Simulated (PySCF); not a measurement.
PySCF 2.14.0, BP86/def2-svp, df: Al2(mu-OMe)2(F)4 (C[O][Al]([F])[F].C[O][Al]([F])[F]), 16 atoms. The geometry is a generated start, not checked to be a minimum at this level.

- task: energy
- method: bp86
- basis: def2-svp
- two-electron scheme: density fitting
- mol.max_memory: 3000 MB
- mf.max_cycle: 100
- mf.init_guess: minao (default)
- mf.DIIS: CDIIS (default)
- mf.diis_space: 8 (default)
- mf.conv_tol: 1e-09 (default)
- mf.grids.level: 3 (default)
- basis functions: 178
- grid points: 210656

```xyz
16

Al     1.3294    -0.1719    -0.0757
Al    -1.3047     0.1812    -0.1038
O      0.1732     1.2108     0.0203
C      0.3567     2.6093     0.2338
H      1.2896     2.7679     0.7776
H      0.4008     3.1300    -0.7249
H     -0.4805     2.9952     0.8184
F      2.1686    -0.3028     1.3290
F      2.0655    -0.2499    -1.5369
O     -0.1548    -1.2070    -0.0735
C     -0.3716    -2.6170    -0.0873
H     -1.4460    -2.8091    -0.0631
H      0.0577    -3.0460    -0.9941
H      0.1028    -3.0669     0.7867
F     -2.1857     0.2704     1.2758
F     -2.0010     0.3060    -1.5823
```

One run each on 2 threads, 1 BLAS thread. Values of level_shift (Hartree) tried: 0 (default), 0.1, 0.3, 1.

Problem. Which value of level_shift (Hartree) needs the fewest Fock builds, and what happens away from it?

Solution. Fewest Fock builds, within one of each other: 0 (default) with 13, 0.1 with 12. The count rises to 28 at 1. All converge to one solution.

```tsv
level_shift (Hartree)	Fock builds	end
0 (default)	13	same solution
0.1	12	same solution
0.3	15	same solution
1	28	same solution
```
